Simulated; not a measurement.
Start from Cs₂AgBiBr₆ (space group Fm-3m, No. 225).

```yaml
crystal:
  lattice:
    - [0.00000, 5.73845, 5.73845]
    - [5.73845, 0.00000, 5.73845]
    - [5.73845, 5.73845, 0.00000]
  atoms:
    - { symbol: Cs, position: [0.25000, 0.25000, 0.25000] }
    - { symbol: Cs, position: [0.75000, 0.75000, 0.75000] }
    - { symbol: Ag, position: [0.50000, 0.50000, 0.50000] }
    - { symbol: Bi, position: [0.00000, 0.00000, 0.00000] }
    - { symbol: Br, position: [0.74865, 0.25135, 0.25135] }
    - { symbol: Br, position: [0.25135, 0.74865, 0.74865] }
    - { symbol: Br, position: [0.25135, 0.74865, 0.25135] }
    - { symbol: Br, position: [0.74865, 0.25135, 0.74865] }
    - { symbol: Br, position: [0.25135, 0.25135, 0.74865] }
    - { symbol: Br, position: [0.74865, 0.74865, 0.25135] }
```

Cartesian axes are those of the cell as printed.

The values are results of Kohn–Sham DFT with the PBE functional, run with PAW and 420 eV plane waves, no spin-orbit coupling, earlier PAW set, not measurements.

For the base:

```
Item                  Result
-------------------  -------
Smallest direct gap  2.31 eV
```

One thing is altered: uniaxial stress, 1 GPa tension along z; all other stress components relax to zero.

Problem. Predict the new smallest direct gap.

Solution. The smallest direct gap falls by 0.08 eV (2.31 eV → 2.23 eV).

Problem. Estimate the effect on the strain response.

Solution. The strain response (xx, yy, zz) amounts to (−1.91, −1.91, +9.84) %.

With Bi present, leaving out spin-orbit coupling can change the band edges. Beyond what the load breaks, stability against distortions was not tested.
